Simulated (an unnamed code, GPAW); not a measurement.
An unnamed-code input for a self-consistent single point of ZnP (P6_3mc, 4 atoms in the cell) (DFT, LDA (PW92), plane waves, PAW files made with PBE):

Unnamed-code input:
```yaml
crystal:
  lattice:
    - [3.63466000, 0.00000000, 0.00000000]
    - [-1.81733000, 3.14770800, 0.00000000]
    - [0.00000000, 0.00000000, 6.91407000]
  atoms:
    - { symbol: Zn, position: [0.33333300, 0.66666700, 0.35584000] }
    - { symbol: Zn, position: [0.66666700, 0.33333300, 0.85584000] }
    - { symbol: P, position: [0.33333300, 0.66666700, 0.01916000] }
    - { symbol: P, position: [0.66666700, 0.33333300, 0.51916000] }
kpoints:
  mp_grid: { grid: [10, 10, 5] }
hamiltonian:
  xc: lda
  pseudopotentials: { paw: { folder: ./paw }, kind: paw }
scf:
  occupations: { method: gaussian, width: 0.2 }
output:
  forces: true
  eigenvalues: true
  stress: true
```

### Question
Give the GPAW input for the same structure, mesh, smearing and functional.

### Answer
One input that does it (others would too):

```python
from ase import Atoms
from ase.units import GPa
from gpaw import GPAW

atoms = Atoms(['Zn', 'Zn', 'P', 'P'],
              cell=[[3.634660, 0.000000, 0.000000],
                    [-1.817330, 3.147708, 0.000000],
                    [0.000000, 0.000000, 6.914070]],
              positions=[[-0.000002, 2.098473, 2.460303],
                         [1.817332, 1.049235, 5.917338],
                         [-0.000002, 2.098473, 0.132474],
                         [1.817332, 1.049235, 3.589509]],
              pbc=True)

calc = GPAW(mode={'name': 'pw', 'ecut': 850},
            xc='LDA',
            kpts={'size': (10, 10, 5), 'gamma': True},
            occupations={'name': 'methfessel-paxton', 'width': 0.2, 'order': 0},
            nbands=-10,
            convergence={'density': 1e-05, 'energy': 1e-05},
            symmetry={'symmorphic': False, 'tolerance': 0.0005},
            maxiter=150,
            txt='-')

atoms.calc = calc

energy = atoms.get_potential_energy()
print('Energy (eV):', round(energy, 6))
forces = atoms.get_forces()
print('Forces (eV/Ang):')
print(forces.round(5))
stress = atoms.get_stress()
print('Stress (GPa, Voigt):', (stress / GPa).round(4))
```

Basis settings and potentials, where a program has them, do not carry over. This input uses DFT LDA (Perdew-Wang 92), plane waves, GPAW PAW datasets LDA (gpaw-data 1.0.1). LDA parametrisations can differ slightly between programs.

The starting cell comes from a database of computed structures (which also holds hypothetical and non-ambient phases and stackings), without a prior relaxation at this level.
